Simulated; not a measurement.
# Worked sum: formation energy of AgI (rock salt, Fm-3m) from the elements

Subject: the formation energy of AgI (rock salt, Fm-3m) from the elements. Reaction: I (Cmce) + Ag (fcc) → AgI (rock salt). A negative value means that the right-hand side lies lower. The value is per atom of the solid.

AgI (rock salt, Fm-3m), 2 atoms in the cell; this is a structure built by hand that this text hasn't matched to a measured one. Conventional cell: a = 6.0319 Å, b = 6.0319 Å, c = 6.0319 Å, α = 90.00°, β = 90.00°, γ = 90.00°.

Method: PAW, neutral cells at 0 K with nuclei at rest, on structures from PBE+D3(BJ). The program runs with its default PAW set. Other levels take these structures. The lattices are those relaxed with PBE+D3(BJ), so at other levels the solids can be strained, which adds to the spread. Spin-orbit coupling is left out.

Total energies of the cells in eV, at zero smearing width. They compare only within one column; the weights balance every element.

```tsv
cell	atoms	weight	PBE+D3(BJ)	LDA
AgI (rock salt)	2	+4	-15104.63644	-14814.19941
I (Cmce)	4	−1	-30052.80159	-29423.38788
Ag (fcc)	1	−4	-7591.13318	-7458.13529
```

PBE+D3(BJ): 4 × (-15104.63644) − (-30052.80159) − 4 × (-7591.13318) = -1.211 eV; dividing by 8 atoms gives -0.15 eV/atom.

LDA: 4 × (-14814.19941) − (-29423.38788) − 4 × (-7458.13529) = -0.869 eV; dividing by 8 atoms gives -0.11 eV/atom.

What follows from the PBE+D3(BJ) value: A formula unit of AgI has 2 atoms, so it forms with -0.1514 × 2 = -0.303 eV, or -29.2 kJ/mol at 96.485 kJ/mol per eV.
